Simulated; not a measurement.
For Si (P6/mmm, No. 191, 1 atom in the cell; start mp-34; another form than the element's usual one), LDA (PAW) gives:

```
Property                               Value
------------------------------  ------------
equilibrium lattice constant a       2.615 Å
lattice parameter c                  2.459 Å
cohesive energy                 5.07 eV/atom
```

Q: What does r²SCAN+rVV10 (plane waves, PAW) give for the same quantities?

A: 
- lattice constant a: 2.634 Å (increases by 0.7 %)
- lattice parameter c: 2.475 Å (increases by 0.7 %)
- cohesive energy: 4.41 eV/atom (falls by 0.66 eV/atom)

Changes are worked out from the printed values.

Unless a cell is named, each level is at its own relaxed cell (LDA 14.57, r²SCAN+rVV10 14.88 Å³/atom).

Caveats: the relaxation could not lower the start's symmetry, so the cell can be a saddle point above a distorted one (LDA, r²SCAN+rVV10). The program's density-functional and Hartree–Fock values are scalar-relativistic unless marked +SOC, with PAW data made under PBE.

A start named mp-… is a Materials Project structure, which need not be a measured phase.
